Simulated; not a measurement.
```yaml
crystal:
  lattice:
    - [6.73338, 0.00000, 0.00000]
    - [0.00000, 6.38198, 0.00000]
    - [0.00000, 0.00000, 11.95146]
  atoms:
    - { symbol: Al, position: [0.99424, 0.99785, 0.00597] }
    - { symbol: P, position: [0.99811, 0.36725, 0.00293] }
    - { symbol: Al, position: [0.67242, 0.49785, 0.00597] }
    - { symbol: P, position: [0.66856, 0.86725, 0.00293] }
    - { symbol: Al, position: [0.50492, 0.99025, 0.16534] }
    - { symbol: P, position: [0.49526, 0.36532, 0.16230] }
    - { symbol: Al, position: [0.16175, 0.49025, 0.16534] }
    - { symbol: P, position: [0.17140, 0.86532, 0.16230] }
    - { symbol: Al, position: [0.00492, 0.99025, 0.32561] }
    - { symbol: P, position: [0.99526, 0.36532, 0.32866] }
    - { symbol: Al, position: [0.66175, 0.49025, 0.32561] }
    - { symbol: P, position: [0.67140, 0.86532, 0.32866] }
    - { symbol: Al, position: [0.49424, 0.99785, 0.48499] }
    - { symbol: P, position: [0.49811, 0.36725, 0.48802] }
    - { symbol: Al, position: [0.17242, 0.49785, 0.48499] }
    - { symbol: P, position: [0.16856, 0.86725, 0.48802] }
    - { symbol: Mg, position: [0.99587, 0.01031, 0.65655] }
    - { symbol: S, position: [0.02126, 0.39703, 0.65399] }
    - { symbol: Mg, position: [0.67079, 0.51031, 0.65655] }
    - { symbol: S, position: [0.64540, 0.89703, 0.65399] }
    - { symbol: Mg, position: [0.49587, 0.01031, 0.83440] }
    - { symbol: S, position: [0.52126, 0.39703, 0.83696] }
    - { symbol: Mg, position: [0.17079, 0.51031, 0.83440] }
    - { symbol: S, position: [0.14540, 0.89703, 0.83696] }
```

All values below come from PBE (plane waves to 420 eV, PAW). No spin–orbit coupling; PBE gaps are too small against experiment. Its k-point mesh 4×4×2, Fermi–Dirac width 0.01 eV.

Task: This cell holds two materials in layers. Name them, and give its gap.

Result: A (11-20) superlattice of 4 layers of AlP and 2 of MgS (both in the wurtzite type), in-plane lattice that of AlP; the cell holds Al8P8Mg4S4 (AlP and MgS held in this type, which need not be the stable form).
The strain of bulk MgS held on this lattice, in plane and along the normal is -4.12 and -1.71 %, then +3.40 %. The PBE gap of the superlattice over the mesh and listed points off it comes out as 2.49 eV.
